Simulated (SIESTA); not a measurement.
A self-consistent single point of GeO2 (P4_2/mnm, 6 atoms in the cell) with SIESTA.

Method of the run: LDA PW92, numerical atomic orbitals DZP, PseudoDojo LDA standard norm-conserving potentials (rewritten from UPF to PSML) (SIESTA).

```
GeO2
1.0
    4.33035     0.00000     0.00000
    0.00000     4.33035     0.00000
    0.00000     0.00000     2.82301
Ge O
2 4
Direct
  0.50000   0.50000   0.50000
  0.00000   0.00000   0.00000
  0.69423   0.69423   0.00000
  0.30577   0.30577   0.00000
  0.80577   0.19423   0.50000
  0.19423   0.80577   0.50000
```

Reference input (self-consistent single point, DFT, GGA PBE, numerical atomic orbitals DZP, PseudoDojo PBE standard norm-conserving potentials (rewritten from UPF to PSML)): XC.functional = GGA; XC.authors = PBE; potentials = PseudoDojo PBE standard; PAO.BasisSize = DZP; PAO.EnergyShift = 0.01 Ry; MeshCutoff = 400 Ry; kgrid.MonkhorstPack = 4 4 6; OccupationFunction = FD; ElectronicTemperature = 50 meV; MaxSCFIterations = 150; SCF.Mixer.Method = Pulay; SCF.Mixer.Weight = 0.1. This run's input differs from it in these lines:

```diff
@@ -1,2 +1,2 @@
-# files in the folder: Ge.psml O.psml (PseudoDojo PBE standard)
+# files in the folder: Ge.psml O.psml (PseudoDojo LDA standard)
 SystemName  GeO2
@@ -26,4 +26,4 @@
 
-XC.functional                GGA
-XC.authors                   PBE
+XC.functional                LDA
+XC.authors                   PW92
 PAO.BasisSize                DZP
```

Output (repeated stretches shortened):

```
        iscf     Eharris(eV)        E_KS(eV)     FreeEng(eV)     dDmax    Ef(eV) dHmax(eV)
   scf:    1    -6619.477496    -6645.433890    -6645.433890  1.691171 -5.341928  6.713709
   scf:    2    -6649.196340    -6647.395741    -6647.395741  0.042585 -5.561476  5.510954
   scf:    3    -6651.101747    -6650.071661    -6650.071661  0.152481 -4.908303  1.461029
   scf:    4    -6650.102633    -6650.105049    -6650.105049  0.063286 -4.863820  0.542026
   scf:    5    -6650.133500    -6650.130391    -6650.130391  0.025646 -4.790654  0.094155
   scf:    6    -6650.132386    -6650.131680    -6650.131680  0.003776 -4.750633  0.011012
   scf:    7    -6650.131638    -6650.131661    -6650.131661  0.000431 -4.756777  0.016748
   scf:    8    -6650.131721    -6650.131701    -6650.131701  0.000770 -4.748795  0.000836
   scf:    9    -6650.131701    -6650.131701    -6650.131701  0.000041 -4.747994  0.000730
mix: Pulay -- inversion failed, > SVD [rank/size] 5 / 7
   scf:   10    -6650.131701    -6650.131701    -6650.131701  0.000042 -4.748435  0.000036
   scf:   11    -6650.131701    -6650.131701    -6650.131701  0.000002 -4.748431  0.000016
SCF Convergence by DM+H criterion
max |DM_out - DM_in|         :     0.0000023844
max |H_out - H_in|      (eV) :     0.0000157095
SCF cycle converged after 11 iterations

Using DM_out to compute the final energy and forces

siesta: E_KS(eV) =            -6650.1317

siesta: E_KS - E_eggbox =     -6650.1317

siesta: Atomic forces (eV/Ang):
     1   -0.000000    0.000000   -0.000000
     2    0.000000    0.000000   -0.000000
     3    0.187539    0.187539    0.000000
     4   -0.187539   -0.187539    0.000000
     5   -0.187539    0.187539    0.000000
     6    0.187539   -0.187539    0.000000
   Tot    0.000000   -0.000000    0.000000
   Max    0.187539
   Res    0.125026    sqrt( Sum f_i^2 / 3N )
   Max    0.187539    constrained

   [... lines left out ...]
siesta: FreeEng =     -6650.131701
siesta: Cell volume =         52.936808 Ang**3
siesta:         216.41666390        220.07207721  kBar
   [... lines left out ...]
   4  6.572   1.725   0.000   1.781   1.599   1.781  -0.134  -0.086  -0.134
   [... 5 lines left out ...]

mulliken: Qtot =       52.000

Mulliken Atomic Populations:
Atom #   charge [q] valence [e]  Species
     1     1.143631   12.856369  Ge
     2     1.143631   12.856369  Ge
     3    -0.571816    6.571816  O
     4    -0.571816    6.571816  O
     5    -0.571816    6.571816  O
     6    -0.571816    6.571816  O
 Total    -0.000000
```

The run converged in 11 iterations. Against the reference run the pressure goes from 38.15 to 21.64 GPa, the largest force goes from 0.413 to 0.265 eV/Å and the gap on the mesh goes from 2.233 to 2.167 eV.

The starting cell comes from a database of computed structures (which also holds hypothetical and non-ambient phases and stackings), without a prior relaxation at this level. Its lattice was rescaled by a random factor within 2.5 % of one. Values carry the incompleteness of an atom-centred basis. With a pressure of about 22 GPa the cell is away from its equilibrium volume at this level.

Cost on one core of a shared machine: roughly 60 s.
